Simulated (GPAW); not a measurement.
Input and output of a self-consistent single point for CsI (P4mm, 2 atoms in the cell) (GPAW).

Computed with PBEsol, GPAW PAW datasets PBEsol (made by gpaw-setup) (plane waves; GPAW).

The change in words: 1 x 1 x 1 supercell, one I atom moved by 0.02 angstrom along z. Reference geometry:
```xyz
2
Lattice="4.5563 0.0000 0.0000 0.0000 4.5563 0.0000 0.0000 0.0000 4.5563" Properties=species:S:1:pos:R:3 pbc="T T T"
Cs     0.0000     0.0000     0.0000
I      2.2781     2.2781     2.2781
```

Reference input (self-consistent single point, DFT PBEsol, plane waves, GPAW PAW datasets PBEsol (made by gpaw-setup)): mode = pw; ecut = 600 eV; xc = PBEsol; kpts = 3 3 3; mesh shift (steps) = 0 0 0; occupations.name = fermi-dirac; occupations.width = 0.01 eV; nbands = -8; convergence.forces = 0.001 eV/Å; convergence.bands = -6; symmetry.symmorphic = false; symmetry.tolerance = 0.0005. This run's input differs from it in these lines:

```diff
@@ -9,3 +9,3 @@
               positions=[[0.000000, 0.000000, 0.000000],
-                         [2.278145, 2.278145, 2.278145]],
+                         [2.278145, 2.278145, 2.298147]],
               pbc=True)
```

Log, with long lists cut:

```
     iter     time        total  log10-change:
                         energy   eigst   dens  force
iter:   1 --:--:--    -5.949646   +0.73
iter:   2 --:--:--    -5.910131   -0.25  -1.27
iter:   3 --:--:--    -5.715865   -0.66  -1.30
iter:   4 --:--:--    -5.716669   -1.48  -1.65
iter:   5 --:--:--    -5.713835c  -2.53  -1.67
iter:   6 --:--:--    -5.709871c  -3.17  -2.09
iter:   7 --:--:--    -5.710004c  -4.19  -2.37
iter:   8 --:--:--    -5.710047c  -4.88  -2.80
iter:   9 --:--:--    -5.710008c  -5.78  -3.09
iter:  10 --:--:--    -5.710035c  -5.87  -2.93
iter:  11 --:--:--    -5.710036c  -6.47  -3.57
iter:  12 --:--:--    -5.710036c  -8.00c -4.16c
iter:  13 --:--:--    -5.710036c  -8.76c -4.35c -4.48c
Converged after 13 iterations.

Dipole moment: (0.000000, 0.000000, -0.002416) |e|*Ang

Energy contributions relative to reference atoms: (reference = -405175.069736)

Kinetic:         +6.521920
Potential:       -6.112857
External:        +0.000000
XC:              -6.068655
Entropy (-ST):   -0.000000
Local:           -0.050444
SIC:             +0.000000
--------------------------
Free energy:     -5.710036
Extrapolated:    -5.710036

Showing only first 2 kpts
 Kpt  Band  Eigenvalues  Occupancy
  0     6      2.45303    2.00000
  0     7      2.45303    2.00000
  0     8      6.27333    0.00000
  0     9      6.61111    0.00000

  1     6      2.33286    2.00000
  1     7      2.33286    2.00000
  1     8      7.25112    0.00000
  1     9      8.04276    0.00000

Fermi level: 4.08136

Gap: 3.820 eV
Transition (v -> c):
  (s=0, k=0, n=7, [0.00, 0.00, 0.00]) -> (s=0, k=0, n=8, [0.00, 0.00, 0.00])
No difference between direct/indirect transitions
Energy (eV): -5.710036

Forces in eV/Ang:
  0 Cs    0.00000    0.00000    0.01300
  1 I     0.00000    0.00000   -0.01280

Stress tensor:
     0.001465     0.000000     0.000000
     0.000000     0.001465     0.000000
     0.000000     0.000000     0.001468
Stress (GPa, Voigt): [0.2346 0.2346 0.2352 0.     0.     0.    ]
```

The run converged in 13 iterations. GPAW prints stress with tension positive. Against the reference run the free energy is nearly the same (within 1 meV/atom), the pressure moves little (-0.24 to -0.23 GPa), the largest force goes from 0.000 to 0.013 eV/Å and the gap on the mesh stays at 3.820 eV.

The starting cell has typed, rounded lattice constants, without a prior relaxation at this level. Its lattice was rescaled by up to half a per cent. For this run, on top of that: 1 x 1 x 1 supercell, one I atom moved by 0.02 angstrom along z. Spin-orbit coupling is off.
